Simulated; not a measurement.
Consider Ag in the fcc (Cu type) structure (space group Fm-3m, No. 225; a = 4.148 Å; relaxed with 0.1 eV smearing). Axes: x, y, z lie along the cube axes.

Calculations: PBE (plane waves to 420 eV, PAW, no spin-orbit coupling).

A first run, uniaxial strain ε_xx = −1.43 %, gives secant values C11 ≈ 110 GPa and C12 ≈ 86 GPa from its stress. A second run applies biaxial strain −1.12 %, plane normal [001], relaxed out of plane.

Q: What does linear elasticity predict for −ε⊥/ε∥ in the second run, and what does the run give?

A: Linear elasticity: 2 C12/C11 = 1.56. The run gives 1.48; any difference comes from nonlinear terms at these strains and numerical noise.

Stability against distortions was not tested.

The program is a quantum-chemistry and plane-wave code.
